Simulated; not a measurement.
Model: Si(100) 2x1 dimer surface, one row of 4 dimers, 5 layers, bottom layer H-capped and fixed, every top atom capped by H; cell 7.7 x 15.3 Å; two neighbouring H replaced by SH; about 5 Å thick over the host's atoms, 24 atoms held; the lower dihydride is canted and the layers over it are shifted sideways by a few tenths of an Å, alike in all states. Method: PBE-D3(BJ) (plane waves to 420 eV, PAW). Sampling: 2x1x1 k points. The slab states were run without spin polarisation. Results hold for this slab, coverage and mesh. No zero-point or entropy terms are included. Each state was relaxed from one prepared geometry.

End state of this step: H2S attacks the fragment of SiH4 (twice exchanged) and H2 forms. Atoms near the product:

```
atom    x (Å)   y (Å)   z (Å)
------  -----  ------  ------
S(64)   0.991   8.113   9.680
Si(a0)  2.872   9.154   9.610
H(a2)   1.349   8.237  13.150
H(a3)   2.868   9.923   8.323
S(c0)   2.989  10.358  11.372
H(c1)   0.762   7.896  13.475
H(c2)   1.658  10.613  11.395
```

Task: What energy does it take to move H2 into the gas, one a cell, with the surface relaxed behind it, and what are its closest contacts before it leaves?

Result: 0.04 eV. Its closest contacts to the rest of the cell: H(a2)...H(c2) 2.97 Å, H(a2)...S(c0) 3.22 Å, H(a2)...S(64) 3.49 Å.
